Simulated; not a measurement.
Abridged output:

```
Relaxation: its limit of steps is 50 (relax.max_steps)
Pseudopotential: Ag, paw, valence charge 19
Crystal: 1 atoms, lattice volume = 18.114 Å³
Basis set: ecut = 420 eV, 339 PW (Γ), exchange–correlation on 40×40×40 points (8 copies of the dense FFT grid, shifted against one another)
Bands: 14, of which v1, the nominal top of the filled ones, is band 10 counted from 1 (9 counted from 0)
Symmetry: 16 space group operations
k-points: 1470 of 19683
Functional: x = pbe(κ = 0.804, μ = 0.2195149727645171), c = pbe(β = 0.06672455060314922)
SCF iter   1: F=—  HF=-7590.556235 eV  |F-HF|=—  |Δ(HF+E_count)|=         —  Δρ=7.77e-4  dr2=2.05e-5  ethr=1.77e-3  ⟨swp⟩=4.8  Hψ=103464  notcnv=0
SCF iter   2: F=—  HF=-7590.556433 eV  |F-HF|=—  |Δ(HF+E_count)|=   1.98e-4  Δρ=4.20e-4  dr2=5.19e-6  ethr=1.08e-7  ⟨swp⟩=2.1  Hψ=46689  notcnv=0
SCF 1 converged in 6 iterations: F = -7590.556469 eV  dr2 = 1.57e-11
relax step   1: F+E_penalty+E_count = -7590.55646945 eV  Δ(F+E_penalty+E_count) = +0.000e0 eV  max|allowed force component| = 0.000e0 eV/Å  Δτ_max = 0.0000 Å  P = -1.290 GPa  Ω = 18.114 Å³  fix = [a, b, gamma]  reactions: a -1.417, b -1.417 GPa  (6 SCF iters, dr2 threshold 1.00e-7 eV, accepted)
[... steps on the carried basis left out ...]
relax step   3: F+E_penalty+E_count = -7590.55713534 eV  Δ(F+E_penalty+E_count) = -1.131e-5 eV  max|allowed force component| = 0.000e0 eV/Å  Δτ_max = 0.0000 Å  P = -0.420 GPa  Ω = 17.933 Å³  energy of the carried Pulay correction = +7.225e-5 eV  fix = [a, b, gamma]  reactions: a -0.631, b -0.631 GPa  (4 SCF iters, dr2 threshold 2.22e-8 eV, accepted)
Crystal: 1 atoms, lattice volume = 17.933 Å³
SCF iter   1: F=—  HF=-7590.557058 eV  |F-HF|=—  |Δ(HF+E_count)|=         —  Δρ=3.46e-5  dr2=3.88e-8  ethr=1.30e-9  ⟨swp⟩=3.5  Hψ=163883  notcnv=0
SCF iter   2: F=—  HF=-7590.557059 eV  |F-HF|=—  |Δ(HF+E_count)|=   5.33e-7  Δρ=1.54e-5  dr2=1.05e-8  ethr=2.04e-10  ⟨swp⟩=3.0  Hψ=35457  notcnv=0
SCF 4 converged in 5 iterations: F = -7590.557059 eV  dr2 = 6.57e-14
SCF converged after 5 iterations
Free energy (F): -7590.557059 eV
Internal energy: -7590.547485 eV  (E = F + TS)
E sigma→0 (E₀):  -7590.552272 eV
Entropy (-TS):   -0.009573 eV (-9.573 meV/atom)
Fermi energy:    16.275375 eV
--- Forces (eV/Å), atoms counted from 1 ---
  atom   1  Ag    -0.00000000    -0.00000000     0.00000000
--- Stress (GPa, compression-positive) ---
       -0.629327       0.000000       0.000000
        0.000000      -0.629327       0.000000
        0.000000       0.000000       0.007671
  P = ⅓ Tr σ = -0.4170 GPa (-4.170 kbar)
--- Relaxed structure (3 steps of the walk, 3 accepted, 1 SCFs on fresh bases) ---
  cell:  # Å, volume = 17.9326 Å³
    - [2.9626437396, 0.0, 0.0]
    - [0.0, 2.9626437396, 0.0]
    - [1.4813218698, -1.4813218698, 2.0430773355393286]
  atoms:
    - { symbol: Ag, position: [0.0, 0.0, 0.0] }
```

What was computed, and what are the main results?

Ag, 1 atom in the cell, with the program, PBE, PAW, cutoff 420 eV, scalar-relativistic without spin-orbit coupling. The last SCF converged to F = -7590.557059 eV, or -7590.5571 eV per atom, at a pressure of -0.42 GPa. The total energy compares only with runs of the same code, potentials and settings.

The cells carry an imposed strain or load. No phonon test of stability was made. The cell was made from Ag in the fcc (Cu type) structure (space group Fm-3m, No. 225) by this change: biaxial strain +1.00 %, plane normal [001], relaxed out of plane.

Keys are those of the program.
